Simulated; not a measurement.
```xyz
40
Lattice="4.3832 0.0000 0.0000 0.0000 7.1544 0.0000 0.0000 0.0000 36.9780" Properties=species:S:1:pos:R:3 pbc="T T T"
Zn     0.0000    -0.0270    -0.0254
Se     0.0000     2.5603     0.1322
Zn     2.1916     3.4954     1.1406
Se     2.1916     6.1409     0.9563
Zn     2.1916    -0.0819     3.2620
Se     2.1916     2.5637     3.4463
Zn     0.0000     3.5502     4.4279
Se     0.0000     6.1375     4.2704
Cd     0.0000     0.0035     6.7546
Se     0.0000     2.7183     6.7654
Cd     2.1916     3.6144     8.0328
Se     2.1916     6.3032     8.0469
Cd     2.1916     0.0327    10.5754
Se     2.1916     2.7210    10.5632
Cd     0.0000     3.6054    11.8324
Se     0.0000     6.2939    11.8371
Cd     0.0000     0.0225    14.3684
Se     0.0000     2.7108    14.3616
Cd     2.1916     3.5968    15.6286
Se     2.1916     6.2852    15.6314
Cd     2.1916     0.0167    18.1624
Se     2.1916     2.7049    18.1583
Cd     0.0000     3.5929    19.4238
Se     0.0000     6.2811    19.4265
Cd     0.0000     0.0157    21.9568
Se     0.0000     2.7039    21.9541
Cd     2.1916     3.5939    23.2181
Se     2.1916     6.2821    23.2222
Cd     2.1916     0.0196    25.7519
Se     2.1916     2.7080    25.7491
Cd     0.0000     3.5997    27.0122
Se     0.0000     6.2880    27.0190
Cd     0.0000     0.0282    29.5481
Se     0.0000     2.7167    29.5434
Cd     2.1916     3.6099    30.8052
Se     2.1916     6.2982    30.8174
Cd     2.1916     0.0372    33.3477
Se     2.1916     2.7260    33.3337
Cd     0.0000     3.5807    34.6260
Se     0.0000     6.2955    34.6151
```

Calculation: PBE (plane waves to 420 eV, PAW). No spin–orbit coupling; PBE gaps are too small against experiment. Its k-point mesh 6×4×1, Fermi–Dirac width 0.01 eV.

Question: This cell holds two materials in layers. Name them, and give its gap.

Answer: A (10-10) superlattice of 2 layers of ZnSe and 8 of CdSe (both in the wurtzite type), in-plane lattice that of CdSe; the cell holds Zn4Se20Cd16 (ZnSe held in this type, which need not be the stable form).
* **strain of bulk ZnSe held on this lattice, in plane and along the normal**: +8.29 and +7.64 %, then -5.21 %
* **PBE gap of the superlattice over the mesh and listed points off it**: 0.52 eV
